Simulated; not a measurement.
A calculation on SrO₂ (I4/mmm, No. 139; strontium peroxide, with O–O pairs along c; cell relaxed) returned lattice constant a 3.544 Å, lattice parameter c 6.725 Å, equilibrium volume per atom 14.08 Å³/atom.

### Question
Which level of theory produced these numbers?
(A) LDA
(B) PBE-D4
(C) PBE
(D) r²SCAN+rVV10

### Answer
B, PBE-D4

The others give: PBE 3.564 Å, 6.814 Å, 14.42 Å³/atom; r²SCAN+rVV10 3.524 Å, 6.626 Å, 13.71 Å³/atom; LDA 3.475 Å, 6.462 Å, 13.01 Å³/atom.

Unless a cell is named, each level is at its own relaxed cell (LDA 13.01, PBE 14.42, PBE-D4 14.08, r²SCAN+rVV10 13.71 Å³/atom).

Caveats: the relaxation could not lower the start's symmetry, so the cell can be a saddle point above a distorted one (PBE, r²SCAN+rVV10, LDA, PBE-D4). The program's density-functional and Hartree–Fock values are scalar-relativistic unless marked +SOC, with PAW data made under PBE.
